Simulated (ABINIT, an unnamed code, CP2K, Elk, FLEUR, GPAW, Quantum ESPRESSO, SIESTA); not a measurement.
# Li2Se (Fm-3m, 3 atoms in the cell) computed with different codes at matched settings

Self-consistent single point.

```
Li2Se
1.0
    0.00000     2.97605     2.97605
    2.97605     0.00000     2.97605
    2.97605     2.97605     0.00000
Li Se
2 1
Direct
  0.75000   0.75000   0.75000
  0.25000   0.25000   0.25000
  0.00000   0.00000   0.00000
```

Shared settings, as the unnamed code writes them: kpoints.mp_grid.grid = 7 7 7; scf.occupations.method = fermi_dirac; scf.occupations.width = 0.01 eV. Potentials and cutoffs stand in the table.

```tsv
code	model	pressure (GPa)	gap on the mesh (eV)	cutoff
unnamed code	PBEsol, default PAW files made with PBE	-0.13	2.958	default
FLEUR	PBEsol, all-electron FLAPW (FLEUR), scalar-relativistic valence	–	3.094	Kmax 3.8 1/bohr
Elk	PBEsol, all-electron FP-LAPW, Elk's shipped species files, APW+lo basis with extra local orbitals	–	2.937	rgkmax 8
Quantum ESPRESSO	PBEsol, GBRV 1.5 ultrasoft (PBESOL) pseudopotentials	-0.10	2.953	40 Ry
ABINIT	PBEsol, norm-conserving pseudopotentials (PseudoDojo nc-sr-04 PBEsol standard)	-0.13	2.961	86 Ry
SIESTA	GGA PBEsol, numerical atomic orbitals DZP, PseudoDojo PBEsol standard norm-conserving potentials (rewritten from UPF to PSML)	0.53	3.208	grid 400 Ry
CP2K	PBEsol, GPW, DZVP-MOLOPT-SR-GTH basis, GTH-PBE potentials (GTH_POTENTIALS)	0.67	3.302	grid 400 Ry
GPAW	PBEsol, GPAW PAW datasets PBEsol (made by gpaw-setup)	0.03	2.954	600 eV
```

A dash marks a value that a program does not give, or that is left out as unsure.

Gaps are read on the mesh.

The spread over the programs that give each value: pressure within 0.80 GPa; gap on the mesh within 0.365 eV.

SIESTA and CP2K use small atom-centred bases, whose incompleteness enters pressures, forces and empty levels differently from a plane-wave cutoff. FLEUR and Elk treat all electrons, but the usual bases taken here (sphere radii, linearisation, local orbitals, empty states) were not tested for convergence, so the values are no reference for the others. The unnamed code's pressure is given at a fixed set of plane waves, as the other plane-wave codes print theirs. In the gap, FLEUR (by 0.138), SIESTA (by 0.252) and CP2K (by 0.346) lie more than 0.12 eV from the median of the plane-wave programs.

The starting cell comes from a database of computed structures (which also holds hypothetical and non-ambient phases and stackings), without a prior relaxation at this level.

Keys are those of the unnamed code.
